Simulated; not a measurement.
## Convergence study of the k-point mesh at a smearing width of 0.3 eV for Cd (P-3m1, 2 atoms in the cell)

```yaml
crystal:
  lattice:
    - [1.48553, -2.57301, 0.00000]
    - [1.48553, 2.57301, 0.00000]
    - [0.00000, 0.00000, 5.60314]
  atoms:
    - { symbol: Cd, position: [0.33333, 0.66667, 0.25892] }
    - { symbol: Cd, position: [0.66667, 0.33333, 0.75000] }
```

Computed with PBE (plane waves, PAW).

Base settings: basis.ecutwfc = 420 eV; kpoints.mp_grid.grid = 13 13 6; hamiltonian.xc = pbe; hamiltonian.pseudopotentials = {kind: paw} (the program's default PAW files); scf.occupations.method = gaussian; scf.occupations.width = 0.1 eV.

In this ladder: scf.occupations.width = 0.3 eV.

Only quantities that move along the ladder and can be compared are tabulated.

The count of work is k-points × plane waves × bands × iterations; it is no time. 

The starting cell has typed, rounded lattice constants, without a prior relaxation at this level. Its lattice was rescaled by up to half a per cent. One atom was moved a little off its site on purpose. In the base run, with a pressure of about 3 GPa the cell is away from its equilibrium volume at this level. The program's pressure includes its estimate of the finite-basis (Pulay) stress.

Steps (kpoints.mp_grid.grid): 5 5 2; 5 5 3; 7 7 3; 8 8 4; 10 10 5; 11 11 6; 14 14 7; 17 17 8; 20 20 10; 25 25 12; 30 30 14.

### Question
What is the coarsest kpoints.mp_grid.grid that holds the pressure within 0.05 GPa of the last step, with all finer ones?

### Answer
17 17 8, at 0.20 of the last step's count of work; the step before is off by 0.07 GPa.

### Question
What is the coarsest kpoints.mp_grid.grid that holds the free energy within 0.5 meV/atom of the last step, with all finer ones?

### Answer
25 25 12; the step before is off by 0.88 meV/atom.

### Question
What is the coarsest kpoints.mp_grid.grid that holds the forces within 0.02 eV/Å of the last step, with all finer ones?

### Answer
7 7 3, at 0.017 of the last step's count of work; the step before is off by 0.038 eV/Å.

| kpoints.mp_grid.grid | free energy less the last step's (meV/atom) | pressure (GPa) | largest difference of a force vector from the last step's (eV/Å) | count of work / last |
|---|---|---|---|---|
| 5 5 2 | 86.95 | 4.07 | 0.067 | 0.0085 |
| 5 5 3 | 13.46 | 4.01 | 0.038 | 0.010 |
| 7 7 3 | -27.55 | 3.37 | 0.012 | 0.017 |
| 8 8 4 | 12.37 | 3.72 | 0.000 | 0.030 |
| 10 10 5 | -4.69 | 3.42 | 0.013 | 0.049 |
| 11 11 6 | 5.65 | 3.62 | 0.005 | 0.071 |
| 14 14 7 | 2.84 | 3.59 | 0.003 | 0.12 |
| 17 17 8 | 1.93 | 3.56 | 0.002 | 0.20 |
| 20 20 10 | 0.88 | 3.54 | 0.000 | 0.34 |
| 25 25 12 | -0.02 | 3.52 | 0.000 | 0.61 |
| 30 30 14 | 0.00 | 3.52 | 0.000 | 1.0 |

Two neighbours can agree and both be off: 5 5 2 and 5 5 3 differ by 0.05 GPa in the pressure, yet lie about 0.50 GPa from the last step.

Keys are those of the program.
